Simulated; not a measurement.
Input of the mobility step, PBE with spin-orbit coupling, finite-displacement electron-phonon coupling, linearised Boltzmann equation, C (Fd-3m). Condition of this run: spin-orbit coupling switched on.

Input:
```
crystal:
  lattice:
    - [0.0, 1.7857844636, 1.7857844636]
    - [1.7857844636, 0.0, 1.7857844636]
    - [1.7857844636, 1.7857844636, 0.0]
  atoms:
    - { symbol: C, position: [0.0, 0.0, 0.0] }
    - { symbol: C, position: [0.25, 0.25, 0.25] }
kpoints:
  mp_grid: { grid: [8, 8, 8] }
hamiltonian:
  xc: pbe
  pseudopotentials: { kind: paw_fr }
scf:
  occupations: { method: fixed }
magnetization:
  noncollinear: true
  spin_orbit: true
phonons:
  supercell: [4, 4, 4]
  carrier_mobility: { temperatures: [150, 200, 250, 300, 350, 400, 500, 600] }
```

An excerpt of its output:

```
--- Carrier mobility (electrons): potentials and phonons of a 4×4×4 supercell ---
  scattering by the run's harmonic phonons alone; scattering by impurities, by other carriers and their screening is left out
  band edge at 17.3704 eV
  valley at (0.0000 0.3600 0.3600), 6 points alike, 0.00 meV above the edge
  a displaced site's charge and quadrupole, each over the dielectric constant: up to 0.000 e and 0.226 e·Å; the charges' sum missed by 0.133 e
  the run chose the mesh 100×100×100 (1.2 steps from a valley's bottom to the thermal energy of 150 K, as the couplings on a denser one leave too little of the memory); type phonons.carrier_mobility.mesh for another
  mobility, cm²/(V·s), of a tensor a third of its trace; what the velocities' spread within the cells of the mesh adds; mean energy transported, in kT; Lorenz number, in (k/e)²:
           mesh  steps/k_T     T (K)         cm⁻³     solution         MRTA        SERTA  in cells    energy    Lorenz
    100×100×100       1.21    150.00          few     5.4153e3     5.3921e3     5.2706e3   11.63 %     1.953     1.912
    100×100×100       1.39    200.00          few     3.3723e3     3.3595e3     3.2801e3    8.76 %     1.952     1.838
    100×100×100       1.56    250.00          few     2.2771e3     2.2686e3     2.2155e3    6.98 %     1.936     1.702
    100×100×100       1.71    300.00          few     1.5933e3     1.5872e3     1.5522e3    5.77 %     1.909     1.538
    100×100×100       1.84    350.00          few     1.1394e3     1.1349e3     1.1122e3    4.91 %     1.873     1.382
    100×100×100       1.97    400.00          few     8.3156e2     8.2823e2     8.1344e2    4.29 %     1.832     1.254
    100×100×100       2.20    500.00          few     4.7313e2     4.7127e2     4.6478e2    3.48 %     1.751     1.103
    100×100×100       2.42    600.00          few     2.9350e2     2.9244e2     2.8933e2    2.97 %     1.687     1.061
       50×50×50       0.60    150.00          few     6.2576e3     6.2243e3     6.2207e3   43.44 %     1.798     1.856
       50×50×50       0.70    200.00          few     3.7003e3     3.6838e3     3.6743e3   34.22 %     1.842     1.824
       50×50×50       0.78    250.00          few     2.4187e3     2.4085e3     2.3994e3   27.79 %     1.861     1.708
       50×50×50       0.85    300.00          few     1.6556e3     1.6488e3     1.6416e3   23.10 %     1.860     1.550
       50×50×50       0.92    350.00          few     1.1676e3     1.1627e3     1.1576e3   19.69 %     1.842     1.394
       50×50×50       0.99    400.00          few     8.4484e2     8.4130e2     8.3776e2   17.21 %     1.812     1.264
       50×50×50       1.10    500.00          few     4.7645e2     4.7452e2     4.7291e2   13.94 %     1.742     1.108
       50×50×50       1.21    600.00          few     2.9447e2     2.9338e2     2.9265e2   11.90 %     1.683     1.064
  SERTA leaves out what is scattered into a state
  not converged in the mesh: from the mesh of half the divisions the mobility moves by up to 15.55 %; 11.6 % of it stand in the velocities' spread within the cells; MRTA moves by up to 15.43 %; SERTA moves by up to 18.03 % and is not to be used
  the changes of the potential over all sites missed a rigid shift's by 0.01 % (the site terms' by 0.15 %)
  the long waves of the potentials, up to 0.762 1/Å, are read off 3 elongated supercells
  the phonons are corrected at the wavevectors of the elongated supercells: the repeat alone misses a frequency there by up to 2.84 %, and what leaves one of them out by up to 1.63 %
```

Scattering by harmonic phonons alone: no impurities, screening or carrier-carrier scattering, bands fixed at 0 K. From the mesh of half the divisions the mobilities move by up to 15.55 %, most at 150 K, so they are not converged in the mesh. The mesh was bound by memory.
